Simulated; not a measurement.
## How a calculation on a (110) slab of Ni3Fe (cut from a parent of space group no. 221; 12 atoms in the cell) responds to its settings

```yaml
crystal:
  lattice:
    - [3.51450, 0.00000, 0.00000]
    - [0.00000, 4.97025, 0.00000]
    - [0.00000, 0.00000, 16.27550]
  atoms:
    - { symbol: Fe, position: [0.00000, 0.45816, 0.38433], spin: 4.0 }
    - { symbol: Fe, position: [0.00000, 0.95816, 0.53856], spin: 4.0 }
    - { symbol: Fe, position: [0.00000, 0.45816, 0.69279], spin: 4.0 }
    - { symbol: Ni, position: [0.50000, 0.20816, 0.30721], spin: 2.0 }
    - { symbol: Ni, position: [0.50000, 0.70816, 0.30721], spin: 2.0 }
    - { symbol: Ni, position: [0.00000, 0.95816, 0.38433], spin: 2.0 }
    - { symbol: Ni, position: [0.50000, 0.70816, 0.46144], spin: 2.0 }
    - { symbol: Ni, position: [0.50000, 0.20816, 0.46144], spin: 2.0 }
    - { symbol: Ni, position: [0.00000, 0.45816, 0.53856], spin: 2.0 }
    - { symbol: Ni, position: [0.50000, 0.20816, 0.61567], spin: 2.0 }
    - { symbol: Ni, position: [0.50000, 0.70816, 0.61567], spin: 2.0 }
    - { symbol: Ni, position: [0.00000, 0.95816, 0.69279], spin: 2.0 }
```
(The spins are starting values, not results.)

Base run A: the program with PBE, PAW files, self-consistent single point.

Its settings: basis.ecutwfc = 30.9 Ry; kpoints.mp_grid.grid = 5 3 1; hamiltonian.xc = pbe; hamiltonian.pseudopotentials = {kind: paw} (the program's default PAW files); magnetization.spin_polarized = true; scf.occupations.method = gaussian; scf.occupations.width = 0.0037 Ry.

The starting cell has typed, rounded lattice constants, without a prior relaxation at this level. The slab is cut from that crystal, and its faces are unrelaxed. Its lattice was rescaled in the plane by a random factor within 2.5 % of one. The magnetic order is the one reached from the typed start; others were not searched systematically. The two faces of this cut differ, and no dipole correction was used. Without a gap this mesh is coarse (it stands for a supercell whose shortest in-plane vector is 15 Å).

ΔF is the free energy per atom less that of run A. A dash stands where there is no value to compare (another energy zero or no entropy term, no result, no spin, no clean gap, or a mesh too coarse for one). 

These are the values that this program gave, and no reference: magnetic slabs can end in a higher state.

| run | change | ΔF (meV/atom) | largest force (eV/Å) | size of the net moment (μB/atom) |
|---|---|---|---|---|
| A | base | 0.00 | 0.709 | 1.23 |
| B | magnetization.spin_polarized: true → default | 313.0 | 1.385 | – |
| C | parallel starting moments (0.2 0.2 0.2 0.1 0.1 0.1 0.1 0.1 0.1 0.1 0.1 0.1 μB) | 0.00 | 0.709 | 1.23 |
| D | parallel starting moments (1 1 1 0.5 0.5 0.5 0.5 0.5 0.5 0.5 0.5 0.5 μB) | 0.00 | 0.709 | 1.23 |
| E | parallel starting moments (6 6 6 3 3 3 3 3 3 3 3 3 μB) | 0.00 | 0.709 | 1.23 |
| F | opposed starting moments (4 -4 -4 -2 2 -2 2 -2 2 2 2 -2 μB) | 0.00 | 0.709 | 1.23 |
| G | opposed starting moments (4 -4 4 2 -2 2 -2 -2 -2 2 -2 2 μB) | 0.00 | 0.709 | 1.23 |
| H | opposed starting moments (4 4 -4 -2 -2 -2 2 -2 2 -2 2 2 μB) | 0.00 | 0.709 | 1.23 |
| I | opposed starting moments (4 4 4 2 -2 2 2 -2 -2 -2 -2 -2 μB) | 0.00 | 0.709 | 1.23 |
| J | non-collinear run, moments along x (4 4 4 2 2 2 2 2 2 2 2 2 μB); magnetization.spin_polarized: true → default; magnetization.noncollinear: default → true; spin_axis: default → 1 0 0 | 0.00 | 0.709 | 1.23 |

Run J against A: The free energy stays essentially unchanged (within 1 meV/atom), the largest force stays at 0.709 eV/Å and the size of the net moment stays at 1.23 μB/atom.

Run G against A: The free energy stays essentially unchanged (within 1 meV/atom), the largest force stays at 0.709 eV/Å and the size of the net moment stays at 1.23 μB/atom.

Run D against A: The free energy is nearly the same (within 1 meV/atom), the largest force stays at 0.709 eV/Å and the size of the net moment stays at 1.23 μB/atom.

Keys are those of the program.
